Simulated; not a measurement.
# MgSe: response to strain

The reference is MgSe in the rock salt structure (space group Fm-3m, No. 225).

```xyz
2
Lattice="0.0000 2.7248 2.7248 2.7248 0.0000 2.7248 2.7248 2.7248 0.0000" Properties=species:S:1:pos:R:3 pbc="T T T"
Mg     0.0000     0.0000     0.0000
Se     2.7248     2.7248     2.7248
```

Cartesian axes are those of the cell as printed.

Strains are applied to the cell and any free atomic positions relax; under biaxial strain the out-of-plane vector relaxes too.

All numbers come from DFT with PBEsol, PAW potentials and a 420 eV plane-wave cutoff, no SOC.

Notes on the quantities. energy relative to the base: free energy F.

| biaxial strain, plane normal [111], relaxed out of plane (%) | energy relative to the base (meV/atom) |
|---|---|
| 0 | 0.0 |
| 0.42 | 0.3 |
| 0.83 | 1.2 |
| 1.25 | 2.6 |
| 1.67 | ? |
| 2.08 | 7.1 |
| 2.5 | 10.2 |

**Question.** Fit ΔE = Aε² + Bε³ (ε in %) to the rows shown and predict the withheld row.

**Answer.** Least squares on the printed values gives A = 1.71 and B = -0.032 meV/atom (largest residual 0.0 meV/atom); this predicts 4.6 meV/atom, and the run gives 4.6 meV/atom, in agreement.

Whether these cells are dynamically stable was not tested.
